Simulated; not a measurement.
The parent structure is Ir in the fcc (Cu type) structure (space group Fm-3m, No. 225).

```
CELL_PARAMETERS angstrom
      0.00000     1.92221     1.92221
      1.92221     0.00000     1.92221
      1.92221     1.92221     0.00000
ATOMIC_POSITIONS crystal
  Ir 0.00000 0.00000 0.00000
```

Cartesian axes are those of the cell as printed.

Method: r2SCAN, PAW, 500 eV (without spin-orbit coupling).

Strains are applied to the cell and any free atomic positions relax; under biaxial strain the out-of-plane vector relaxes too.

One change was made to it. Results:

| quantity | base | after |
|---|---|---|
| volume per atom | 14.20 Å³ | 14.15 Å³ |
| energy relative to the base (free energy F) | 0 meV/atom | +0.6 meV/atom |
| pressure (mean of the normal stresses, compression positive) | 0.0 GPa | 1.6 GPa |

Question: Which change produced these results?
(A) uniaxial strain ε_zz = +0.15 %
(B) biaxial strain +2.33 %, plane normal [110], relaxed out of plane
(C) biaxial strain −0.29 %, plane normal [110], relaxed out of plane
(D) uniaxial strain ε_xx = −5.87 %
(E) biaxial strain +1.70 %, plane normal [001], relaxed out of plane

Answer: C, biaxial strain −0.29 %, plane normal [110], relaxed out of plane. For comparison, the pressure in the other runs: uniaxial strain ε_xx = −5.87 % gives 27.4 GPa; biaxial strain +1.70 %, plane normal [001], relaxed out of plane gives -7.2 GPa; uniaxial strain ε_zz = +0.15 % gives -0.6 GPa; biaxial strain +2.33 %, plane normal [110], relaxed out of plane gives -11.2 GPa.

A biaxial case was relaxed in a doubled cell and then solved in the primitive one. Without a gap, meshes like the base's 21×21×21 leave anisotropic stresses uncertain by several tenths of a GPa, and small strain energies with them. No phonon test of stability was made. All final runs are without spin polarisation.
